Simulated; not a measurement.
Functionals compared on a constructed model of the (111) surface of fcc Ag, a pseudomorphic layer of Cu in the host's stacking (bottom of the slab: a bare face, its two planes held), in the program (plane waves, PAW). The structure was relaxed with PBE; the other rows are single points on it. Cutoff 420 eV (500 eV for r2SCAN).

Model: 7-atom slab, 14.3 Å thick at the start with caps and adatoms, 15x15x1 mesh, Fermi-Dirac 0.1 eV, dipole correction, 2 atoms held, the rest relaxed; held to the start's symmetry, so lower structures may exist; no spin, no spin-orbit, no U. In PBE it is, or lies within 0.01 eV a 1x1 cell of, the lowest of the 2 structures of its composition computed so far; subsurface sites and larger cells were not tried. These notes are the PBE run's.

| functional | work function of the top face (eV) | rough cost of the single point |
|---|---|---|
| PBE | 4.36 | – |
| RPBE | 4.18 | very roughly 30 core-seconds |
| r2SCAN | [?] | roughly 60 core-seconds |

Task: Some entries are withheld; supply them.

Result: 
- r2SCAN, work function of the top face (eV): 4.33

The program is a quantum-chemistry and plane-wave code.
